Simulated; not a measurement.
## A computed series for Mg2Sn: pressure series

Start from Mg₂Sn in a hypothetical cubic Laves (MgCu2 type) structure (space group Fd-3m, No. 227). Real Mg₂Sn has the antifluorite structure (Fm-3m), so the volumes and stiffness below are not those of the known compound.

```
CELL_PARAMETERS angstrom
      0.00000     4.11910     4.11910
      4.11910     0.00000     4.11910
      4.11910     4.11910     0.00000
ATOMIC_POSITIONS crystal
  Sn 0.00000 0.00000 0.00000
  Sn 0.25000 0.25000 0.25000
  Mg 0.62500 0.62500 0.62500
  Mg 0.12500 0.62500 0.62500
  Mg 0.62500 0.62500 0.12500
  Mg 0.62500 0.12500 0.62500
```

Cell and atoms are relaxed at each pressure.

Method: PBEsol (PAW, no SOC).

```
P (GPa)  V (Å³/atom)
-------  -----------
-1.99         24.586
-1.00         23.897
0.29          23.140
0.69          22.924
1.50          22.525
2.99          21.869
5.00          21.115
7.50          20.329
10.00         19.665
```

Q: Fit a third-order Birch–Murnaghan equation of state.

A: Least squares on P(V) = (3B₀/2)[(V₀/V)^(7/3) − (V₀/V)^(5/3)]·[1 + (3/4)(B₀′ − 4)((V₀/V)^(2/3) − 1)] gives V₀ = 23.30 Å³/atom, B₀ = 41 GPa and B₀′ = 4.2.

Load acts through the strain it causes; cell and atoms are relaxed under it. No phonon test of stability was made. No other phases were tried under pressure.
